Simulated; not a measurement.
## SnO: stress against strain

SnO (litharge, P4/nmm, 17.516 Å³/atom at rest, c along z) under a strain ε along a (axis x), the other axes held. PBE-D3(BJ) in a plane-wave DFT program (PAW, default set), 420 eV, 12×12×10 Γ-centred mesh, Fermi-Dirac smearing 0.05 eV; ions are relaxed within the symmetry of each cell. Stress is positive for a compressed cell.

Here s stands for strain and y for stress xx.

| strain (%) | stress xx (GPa) |
|---|---|
| -1.20 | 1.14 |
| -0.60 | 0.56 |
| 0.00 | 0.00 |
| 0.60 | -0.55 |
| 1.20 | -1.09 |
| 3.00 | ? |

**Question.** Using a straight line, estimate the missing y at s = 3.00 from the other rows, showing the fit.

**Answer.** Means: s 0, y 0.012. About the means, the sum of products is -3.3420 and the sum of squares of s is 3.6000; the slope is their ratio. Least squares gives y = 0.012 - 0.9283·s. Residuals (row less fit): 0.014, -0.009, -0.012, -0.005, 0.012; standard error 0.014 (degrees of freedom: 3). The slope gives the elastic constant C11 = 93 ± 0.7 GPa. At the withheld row, y = 0.012 - 0.9283 × 3.0 = -2.773 GPa. The calculation gives -2.63 GPa, 0.143 GPa above the prediction (3.8 % of the range of y in the table). The row lies outside the fitted rows, so this is an extrapolation. From the scatter of the fitted rows alone, a prediction at this place has a standard error of 0.027 GPa, so the miss is 5.3 times that.

One order more, fitted to all 11 runs of the series, follows each within 0.02, so the miss is the next term of a smooth law. This level leaves no gap over 0.05 eV at strain -1.20, -0.60, 0.00, 0.60, where the mesh may be coarse. Rows are the converged runs of the series near zero and its far end; series whose fitted rows scatter by over a few per cent of the range, as at a crossing or softening among them, aren't shown in this form. Most that stay on the fit to the last digits aren't either.
